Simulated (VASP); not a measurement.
CdTe: energy against volume

CdTe (zinc blende, F-43m, 36.071 Å³/atom and stress up to 0.25 GPa in the relaxed cell, cube axes along x, y and z) under an equal strain ε along all three axes. PBE in VASP (plane waves, PAW), 480 eV, 8×8×8 Γ-centred mesh, Gaussian smearing 0.05 eV; ions are relaxed, or left where forces stay under 0.02 eV/Å, within the symmetry of each cell. Against the start cell, which lies near the measured one, the relaxed cell differs by 6.1 % in volume; the values below rest on it.

Here V stands for volume and E for E less E0.

```
volume (Å³/atom)  E less E0 (meV/atom)  pressure (GPa)
----------------  --------------------  --------------
32.921                               ?               ?
33.950                           19.49            2.79
34.472                           11.48            2.08
35.000                            5.64            1.42
35.533                            1.85            0.81
36.071                            0.00            0.25
36.615                           -0.01           -0.27
37.164                            1.71           -0.76
37.719                            5.06           -1.21
38.279                            9.97           -1.62
```

The 9 complete rows are fitted with the third-order Birch-Murnaghan form, a cubic in V^(-2/3), E against V. With u = V^(-2/3) - 0.0916, the rows have u = 0.0037762, 0.0028109, 0.0018590, 0.0009221, -0.0000002, -0.0009097, -0.0018051, -0.0026881, -0.0035574. Least squares gives E = 0.003 + 999.0·u + 1084615·u² + 4597108·u³. Residuals (row less fit): 0.001, -0.003, 0.002, 0.000, -0.003, 0.002, 0.003, -0.006, 0.002; standard error 0.004 (degrees of freedom: 5). Its minimum lies at u = -0.0004619, so V0 = (0.0911381)^(-3/2) = 36.35. There d²E/du² = 2156000 and d³E/du³ = 2.758e7, so B0 = (4/9) × 36.35^(-7/3) × 2156000 × 0.160218 = 35.1 GPa (the last factor turns the table's units into GPa).

Question: Predict the withheld E at V = 32.921 from the fit, and compare with the calculation.

Answer: u = 0.0057534, so E = 0.003 + 999.0 × 0.0057534 + 1084615 × 0.0057534² + 4597108 × 0.0057534³ = 42.529 meV/atom. The calculation gives 42.49 meV/atom, 0.039 meV/atom below the prediction (0.1 % of the range of E in the table). The row lies outside the fitted rows, so this is an extrapolation. The scatter of the fitted rows lies at the last printed digit.

Spin-orbit coupling is left out, which can shift these values for the heavy elements here. Other structures, which can take over under pressure, weren't tried. The same form fitted to the pressure column gives B0' = 4.8. Rows are the converged runs of the series near zero and its far end; series whose fitted rows scatter by over a few per cent of the range, as at a crossing or softening among them, aren't shown in this form.
